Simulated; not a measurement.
C on the 1x1 (111) surface of fcc Pt, one in a 1x1 cell, started at the site 'hollow Pt-Pt-Pt over Pt at depth 4.6 Å'

Method: PBE (plane waves to 420 eV, PAW).

Slab: 5 atoms, 6.9 Å thick at the start under the adsorbate (thin: gaps and levels are the slab's own); k 12x12x1, smearing 0.1 eV, dipole-corrected; 2 atoms held, the rest relaxed; start symmetry kept, larger cells not searched; no spin, no spin-orbit, no U, no dispersion correction. At the end it is bonded to 3 Pt. In PBE it is, or lies within 0.03 eV of, the lowest of the starts that converged.

| Quantity | Result |
|---|---|
| adsorption energy against an atom of graphite | 2.69 eV |
| work function of the top face | 5.94 eV |
| change of the work function | 0.26 eV |
| change of the step from the bottom to the top vacuum level, against the clean slab | 0.22 eV |
| energy released by relaxation | 0.51 eV |
| height of the binding atom over the mean of the host atoms within 0.3 Å of the top one | 1.092 Å |
| shortest distance from the binding atom to each of the top three Pt layers | 1.95 Å (three Pt), 3.89 Å, 5.85 Å, in order of distance |
| largest move of a host atom | 0.19 Å |
| cost | very roughly 40 core-seconds |

A negative adsorption energy means that the adsorbate is more stable on the surface than in its reference.
